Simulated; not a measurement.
## Effective masses and thermopower of BP under load (space group Imm2)

Given:

```xyz
2
Lattice="0.0061 2.2660 2.2574 2.2660 0.0061 2.2574 2.2720 2.2720 0.0000" Properties=species:S:1:pos:R:3 pbc="T T T"
B      0.0000     0.0000     0.0011
P      1.1360     1.1360     1.1276
```

The numbers are results of PBEsol with spin-orbit coupling, rigid bands (plane waves, PAW), not measurements. Condition of this run: uniaxial stress along [110] of -2 GPa (compression positive) (the target of the relaxation). Cell: cell and atoms relaxed with PBEsol, then loaded as said.

- band gap: 1.05 eV
- electron conductivity mass (300 K, dilute): 0.26 (x), 0.26 (y), 0.70 (z) mₑ
- hole conductivity mass (300 K, dilute): 0.41 (x), 0.41 (y), 0.42 (z) mₑ
- axes: x, y and z are the cube axes, and the masses come from the diagonal of the conductivity tensor. Under this load x and y are not principal axes: holes are clearly heavier along [110] than along [1-10], and electrons somewhat lighter, which the equal x and y values hide.
- effective density of states N_c (300 K): 1.8e19 cm⁻³
- effective density of states N_v (300 K): 1.5e19 cm⁻³
- density-of-states mass, electrons: 0.79 mₑ
- density-of-states mass, holes: 0.72 mₑ
- Seebeck coefficient, n-type 1e19 cm⁻³, 300 K: -318 μV/K (mean over x, y and z; -293 μV/K along x and y, larger in size along z)
- best n-type power factor at 300 K for τ = 10 fs (best of the cube axes x, y and z, not of all directions; densities from 1e16 to 1e21 cm⁻³ tried, whether or not they can be reached): 18.2 μW/(cm·K²) at 3e20 cm⁻³
- Seebeck coefficient, p-type 1e19 cm⁻³, 300 K: 314 μV/K (mean over x, y and z)
- best p-type power factor at 300 K for τ = 10 fs (best of the cube axes x, y and z, not of all directions; densities from 1e16 to 1e21 cm⁻³ tried, whether or not they can be reached): 14.3 μW/(cm·K²) at 1e20 cm⁻³

Rigid bands; masses and Seebeck coefficients take one relaxation time τ for all states and one kind of carrier; polarons and phonon drag are left out.
